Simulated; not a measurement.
The parent structure is SnSe in the GeS type structure (space group Pnma, No. 62; a = 11.230 Å, b = 4.112 Å, c = 4.237 Å).

The change: every Sn is replaced by Ge; the structure is relaxed again.

Levels (PAW): PBEsol-D3(BJ) (420 eV, no SOC); r2SCAN (500 eV, no SOC); HSE06 (420 eV, without spin-orbit coupling).

At the geometry relaxed with PBEsol-D3(BJ), these levels gave the following band gaps, in shuffled order: (a) 0.32 eV, (b) 0.11 eV, (c) 0.58 eV.

Q: Match each gap to its level.

A: (a) r2SCAN; (b) PBEsol-D3(BJ); (c) HSE06.

Single points use the geometry relaxed with PBEsol-D3(BJ). HSE06 gaps are upper bounds (no full band path). No phonon test of stability was made. The program warned that a D3 coordination switch lies within reach, so dispersion energies are less smooth here. A zero or small gap of GeSe and SnSe can be the functional's error rather than a property of the material.
